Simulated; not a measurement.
```yaml
crystal:
  lattice:
    - [5.92457, 0.00000, 0.00000]
    - [-2.96229, 5.20897, 0.00000]
    - [0.00000, 0.00000, 10.67683]
  atoms:
    - { symbol: Sb, position: [0.33071, 0.66142, 0.25000] }
    - { symbol: Sb, position: [0.66929, 0.33858, 0.75000] }
    - { symbol: K, position: [0.99868, 0.99736, 0.25000] }
    - { symbol: K, position: [0.00132, 0.00264, 0.75000] }
    - { symbol: K, position: [0.33382, 0.66765, 0.58198] }
    - { symbol: K, position: [0.66618, 0.33235, 0.08198] }
    - { symbol: K, position: [0.33382, 0.66765, 0.91802] }
    - { symbol: K, position: [0.66618, 0.33235, 0.41802] }
```

No spin polarisation.

All numbers come from PBEsol, PAW, 420 eV (without spin-orbit coupling). Settings: 9×9×5 k-points, 0.05 eV Fermi–Dirac smearing.

Question: Estimate the pressure (mean of the normal stresses, compression positive).

Answer: 0.22 GPa.

Question: What smallest direct gap does the calculation give?

Answer: 0.47 eV.

With Sb present, leaving out spin-orbit coupling can change the band edges. The cells carry an imposed strain or load. Stability against distortions was not tested. The cell was made from K3Sb (space group P6_3/mmc, No. 194) by this change: uniaxial strain ε_xx = −1.50 %.
